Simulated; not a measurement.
Surface energy of the (10-10) surface of wurtzite GaN in its 1x1 cell (cut with top plane Ga + N, bottom plane Ga + N), outermost plane spacing 0.93 Å in the ideal cut, worked from total energies, which count from the potentials' own zero.

Level of theory: PBE (plane waves to 420 eV, PAW).

Set-up: 28 atoms, Ga14N14, 17.7 Å thick at the start; mesh 8x5x1; 0.025 eV smearing; dipole correction on; all atoms relaxed; symmetry of the start imposed; no spin, no spin-orbit, no U.

| quantity | value |
|---|---|
| slab, Ga14N14 | -58347.5754 eV |
| bulk cell, Ga2N2, on the slab's in-plane mesh | -8335.8372 eV |
| area of one face | 16.875 Å² |

Task: What surface energy follows, as the mean over the slab's two faces?

Result: the slab holds N = 7 bulk cells, so E(slab) − N·E(bulk) = 3.285 eV. Divided by 2A = 33.75 Å² this is 97.3 meV/Å², and with 1 eV/Å² = 16.02 J/m², γ = 1.56 J/m².
